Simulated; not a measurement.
# AlN: response to strain

Consider AlN in the zinc blende structure (space group F-43m, No. 216; a = 4.342 Å). Axes: x, y, z lie along the cube axes.

Strains are applied to the cell and any free atomic positions relax; under biaxial strain the out-of-plane vector relaxes too.

The values are results of LDA, without spin-orbit coupling, not measurements.

Candidates:
(a) biaxial strain +2.00 %, plane normal [001], relaxed out of plane
(b) biaxial strain −1.50 %, plane normal [001], relaxed out of plane
(c) biaxial strain −1.00 %, plane normal [001], relaxed out of plane
(d) biaxial strain +2.50 %, plane normal [001], relaxed out of plane
(e) biaxial strain +1.50 %, plane normal [001], relaxed out of plane

Order them by out-of-plane strain, lowest first.

(d) biaxial strain +2.50 %, plane normal [001], relaxed out of plane (-2.95 %), (a) biaxial strain +2.00 %, plane normal [001], relaxed out of plane (-2.33 %), (e) biaxial strain +1.50 %, plane normal [001], relaxed out of plane (-1.72 %), (c) biaxial strain −1.00 %, plane normal [001], relaxed out of plane (+1.08 %), (b) biaxial strain −1.50 %, plane normal [001], relaxed out of plane (+1.59 %)

Whether these cells are dynamically stable was not tested. This is not the structure that AlN has at room temperature and ambient pressure.
